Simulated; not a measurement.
The reference is KI in the rock salt structure (space group Fm-3m, No. 225; a = 7.1824 Å). Axes: x, y, z lie along the cube axes.

Structures relaxed with DFT with PBE, PAW potentials and a 420 eV plane-wave cutoff, no SOC.

Base:

Simulated powder pattern, Co Kα, λ = 1.79026 Å (kinematic, ideal powder, no thermal factors, no anomalous dispersion; the 8 strongest lines at most, above 2 %, up to 2θ = 90°):

```csv
2θ (°),I/Imax (%),hkl
24.93,47,(111)
28.87,100,(200)
41.28,76,(220)
48.83,25,(311)
51.15,27,(222)
59.80,13,(400)
67.75,34,(420)
75.26,26,(422)
```

Now apply this change: uniaxial strain ε_zz = +2.50 %, all other strain components held at zero; the atoms relax in the strained cell.

After the change:

Simulated powder pattern, Co Kα, λ = 1.79026 Å (kinematic, ideal powder, no thermal factors, no anomalous dispersion; the 8 strongest lines at most, above 2 %, up to 2θ = 90°):

```tsv
2θ (°)	I/Imax (%)	hkl
24.73	72	(111)
28.15	53	(002)
28.87	100	(200)
40.76	78	(202)
41.28	38	(220)
48.72	25	(311)
50.71	41	(222)
74.90	26	(422)
```

The indices refer to the base's conventional cell; one index is shown for lines that coincide. The space group is now I4/mmm (No. 139).

Stability against distortions was not tested.
